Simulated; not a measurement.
Terminations of the (111) surface of fcc Pt, measured from the surface 'clean 1x1'. Atoms come from or go to: Ag: fcc Ag, Al: fcc Al, Bi: rhombohedral Bi, Br: ½ Br2(g), C: graphite, Cu: fcc Cu, Mo: bcc Mo, Os: hcp Os, Pd: fcc Pd, Pt: fcc Pt, W: bcc W. ΔE is the energy of forming the row's surface from that one (negative: more stable at these reservoirs); the vacuum level's shift is aligned on the shared bottom. No zero-point or thermal terms. These are constructed structures in small cells; real faces may alloy, dewet or reconstruct in larger ones, and not all known structures of the face are among them. Slabs of about 11 Å with all that they carry, Fermi-Dirac smearing of 0.1 eV. Bottom of the slabs: a bare face, its two planes held. Relaxed from the named starts with such symmetry as they have, on meshes of like density; energies extrapolated to zero smearing; no spin-orbit coupling, no U. Spin-polarised runs, if any, are marked in brackets, and their order is one that fits the cell; the others ran without spin. A dash marks a value that is undefined for that row (no clear gap, or no work function of a gapped slab) or was not read reliably on its mesh.

All values below come from PBE (plane waves to 420 eV, PAW).

```json
[
 {"surface": "one row in 4 of the top plane missing", "atoms added per 1x1": "-0.25 Pt", "ΔE per 1x1 (eV)": "0.19", "shift of the vacuum level (eV)": "-0.23", "work function (eV)": "5.46"},
 {"surface": "(√3x√3)R30° surface alloy, Pd on one Pt site of the top plane", "atoms added per 1x1": "+0.333 Pd, -0.333 Pt", "ΔE per 1x1 (eV)": "-0.01", "shift of the vacuum level (eV)": "-0.16", "work function (eV)": "5.53"},
 {"surface": "a pseudomorphic layer of W in the host's stacking", "atoms added per 1x1": "+1 W", "ΔE per 1x1 (eV)": "___", "shift of the vacuum level (eV)": "-0.26", "work function (eV)": "5.43"},
 {"surface": "(√3x√3)R30° layer of C, one a cell, on the site that continues the host's stacking", "atoms added per 1x1": "+0.333 C", "ΔE per 1x1 (eV)": "0.29", "shift of the vacuum level (eV)": "0.00", "work function (eV)": "5.68"},
 {"surface": "a pseudomorphic layer of Os in the host's stacking", "atoms added per 1x1": "+1 Os", "ΔE per 1x1 (eV)": "___", "shift of the vacuum level (eV)": "-0.15", "work function (eV)": "5.53"},
 {"surface": "one row in 3 of the top plane missing", "atoms added per 1x1": "-0.333 Pt", "ΔE per 1x1 (eV)": "0.30", "shift of the vacuum level (eV)": "-0.29", "work function (eV)": "5.40"},
 {"surface": "a pseudomorphic layer of Ag in the host's stacking", "atoms added per 1x1": "+1 Ag", "ΔE per 1x1 (eV)": "___", "shift of the vacuum level (eV)": "-0.95", "work function (eV)": "4.73"},
 {"surface": "a pseudomorphic layer of Mo in the host's stacking", "atoms added per 1x1": "+1 Mo", "ΔE per 1x1 (eV)": "___", "shift of the vacuum level (eV)": "-0.54", "work function (eV)": "5.15"},
 {"surface": "a layer of Cu in place of the second plane", "atoms added per 1x1": "+1 Cu, -1 Pt", "ΔE per 1x1 (eV)": "-0.43", "shift of the vacuum level (eV)": "-0.06", "work function (eV)": "5.62"},
 {"surface": "(√3x√3)R30° layer of Br, one a cell, on the site that continues the host's stacking", "atoms added per 1x1": "+0.333 Br", "ΔE per 1x1 (eV)": "-0.39", "shift of the vacuum level (eV)": "-0.77", "work function (eV)": "4.92"},
 {"surface": "(√3x√3)R30° surface alloy, Al on one Pt site of the top plane", "atoms added per 1x1": "+0.333 Al, -0.333 Pt", "ΔE per 1x1 (eV)": "___", "shift of the vacuum level (eV)": "-0.37", "work function (eV)": "5.32"},
 {"surface": "(√3x√3)R30° layer of Bi, one a cell, on the site that continues the host's stacking", "atoms added per 1x1": "+0.333 Bi", "ΔE per 1x1 (eV)": "-0.53", "shift of the vacuum level (eV)": "-2.13", "work function (eV)": "3.55"}
]
```

### Question
What belongs in the gaps?

### Answer

- a pseudomorphic layer of W in the host's stacking, ΔE per 1x1 (eV): 0.47
- a pseudomorphic layer of Os in the host's stacking, ΔE per 1x1 (eV): 0.97
- a pseudomorphic layer of Ag in the host's stacking, ΔE per 1x1 (eV): -0.26
- a pseudomorphic layer of Mo in the host's stacking, ΔE per 1x1 (eV): 0.32
- (√3x√3)R30° surface alloy, Al on one Pt site of the top plane, ΔE per 1x1 (eV): -0.73
